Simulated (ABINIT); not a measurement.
ABINIT run on a defect of Na (1 atoms in the cell): self-consistent single point.

Method of the run: PBE, norm-conserving pseudopotentials (PseudoDojo nc-sr-05 PBE standard) (plane waves; ABINIT 10.0.3).

The change in words: 2 x 1 x 1 supercell, one Na atom taken out, nothing relaxed; ngkpt: 7 7 7 → 4 7 7. Reference geometry:
```
Na
1.0
   -2.14065     2.14065     2.14065
    2.14065    -2.14065     2.14065
    2.14065     2.14065    -2.14065
Na
1
Direct
  0.00000   0.00000   0.00000
```

Reference input (self-consistent single point, DFT, PBE, plane waves, norm-conserving pseudopotentials (PseudoDojo nc-sr-05 PBE standard)): pseudos = [Na.upf]; ecut = 44 Ha; ixc = 11; occopt = 3; tsmear = 0.1 eV; ngkpt = 7 7 7; nshiftk = 1; shiftk = 0 0 0; potentials = PseudoDojo nc-sr-05 PBE standard; nband = 10; kptopt = 1; nstep = 50. This run's input differs from it in these lines:

```diff
@@ -3,3 +3,3 @@
 pseudos "Na.upf"
-acell 7.0065650690 7.0065650690 7.0065650690
+acell 14.0131301380 7.0065650690 7.0065650690
 rprim
@@ -12,3 +12,3 @@
 typat 1
-xred    0.0000000000    0.0000000000    0.0000000000
+xred    0.5000000000    0.0000000000    0.0000000000
 ecut 44
@@ -19,5 +19,6 @@
 kptopt 1
-ngkpt 7 7 7
+ngkpt 4 7 7
 nshiftk 1
 shiftk 0 0 0
+chksymbreak 0
 nstep 50
```

Output, abridged:

```
--- !BeginCycle
solver: {iscf: 7, nstep: 50, nline: 4, wfoptalg: 0, }
tolerances: {tolvrs: 1.00E-10, }
...

     iter   Etot(hartree)      deltaE(h)  residm     vres2
 ETOT  1  -45.653683199869    -4.565E+01 4.914E-01 7.791E+00
 ETOT  2  -45.702153878885    -4.847E-02 5.205E-03 6.052E+00
 ETOT  3  -45.703374800849    -1.221E-03 6.109E-04 5.262E-01
 ETOT  4  -45.703417510486    -4.271E-05 5.830E-05 5.735E-02
 ETOT  5  -45.703420161192    -2.651E-06 5.533E-06 1.034E-02
   [... 3 lines left out ...]
 ETOT  9  -45.703420511534    -1.700E-09 2.182E-06 5.449E-06
 ETOT 10  -45.703420511629    -9.484E-11 4.718E-07 1.998E-07
 ETOT 11  -45.703420511635    -6.466E-12 1.168E-06 4.811E-09
 ETOT 12  -45.703420511635    -7.105E-15 1.592E-06 8.597E-11
 At SCF step   12       vres2   =  8.60E-11 < tolvrs=  1.00E-10 =>converged.

 Cartesian components of stress tensor (hartree/bohr^3)
  sigma(1 1)=  2.36411991E-05  sigma(3 2)= -2.69877904E-06
  sigma(2 2)=  1.23703170E-05  sigma(3 1)=  0.00000000E+00
  sigma(3 3)=  1.23703170E-05  sigma(2 1)=  0.00000000E+00

 ----iterations are completed or convergence reached----

 reduced coordinates (array xred) for    1 atoms
       0.500000000000      0.000000000000      0.000000000000
 cartesian forces (eV/Angstrom) at end:
    1     -0.00000000000000     0.00000000000000     0.00000000000000
 frms,max,avg= 0.0000000E+00 0.0000000E+00   0.000E+00  0.000E+00  0.000E+00 e/A
 length scales= 14.013130138000  7.006565069000  7.006565069000 bohr
              =  7.415429090035  3.707714545018  3.707714545018 angstroms
   [... lines left out ...]
 Fermi (or HOMO) energy (eV) =  -0.98718   Average Vxc (eV)=  -4.51386
   [... lines left out ...]
total_energy        : -4.57034205116354E+01
total_energy_eV     : -1.24365331925711E+03
band_energy         : -9.89214311469139E+00
...

-Cartesian components of stress tensor (GPa)         [Pressure= -4.7448E-01 GPa]
- sigma(1 1)=  6.95547974E-01  sigma(3 2)= -7.94008072E-02
- sigma(2 2)=  3.63947231E-01  sigma(3 1)=  0.00000000E+00
- sigma(3 3)=  3.63947231E-01  sigma(2 1)=  0.00000000E+00

 Calculation completed.
```

The run converged in 12 iterations. Against the reference run the free energy goes up by 298 meV/atom. Half of the lattice sites are empty in this small cell, so this is not the formation energy of an isolated vacancy.

The starting cell has typed, rounded lattice constants, without a prior relaxation at this level. Its lattice was rescaled by up to half a per cent.

Cost on one core of a shared machine: roughly 3 min.
